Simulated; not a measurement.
Start from VBiO₄ (space group I4_1/a, No. 88; a = 5.166 Å, c = 11.779 Å).

(Cell as relaxed with PBE.)

Levels (PAW): PBE (420 eV, no spin-orbit coupling); r2SCAN (500 eV, scalar-relativistic without spin-orbit coupling).

Each level relaxes its own structure.

| base | PBE | r2SCAN |
|---|---|---|
| volume per atom | 13.10 Å³ | 12.70 Å³ |
| lattice parameter a | 5.166 Å | 5.121 Å |
| band gap | 2.25 eV | 2.46 eV |

One thing is altered: a hydrostatic pressure of 15 GPa.

| quantity | PBE | r2SCAN |
|---|---|---|
| c/a ratio | 2.244 | ? |
| shortest interatomic distance | 1.717 Å | ? |

Q: Given the PBE results, estimate those of r2SCAN.

A: 
- c/a ratio, r2SCAN: 2.238
- shortest interatomic distance, r2SCAN: 1.706 Å

PBE's c/a ratio lies 0.0066 above r2SCAN's; PBE's shortest interatomic distance lies 0.011 Å above r2SCAN's (0.6 %). Neither level is exact; r2SCAN is the comparison here, not a measurement.

Spin-orbit coupling, missing from the scalar runs, can matter with Bi. Load acts through the strain it causes; cell and atoms are relaxed under it. Stability against distortions was not tested. Competing high-pressure phases were not computed. Seeded moments were not kept for the base. The final runs are not spin-polarised.
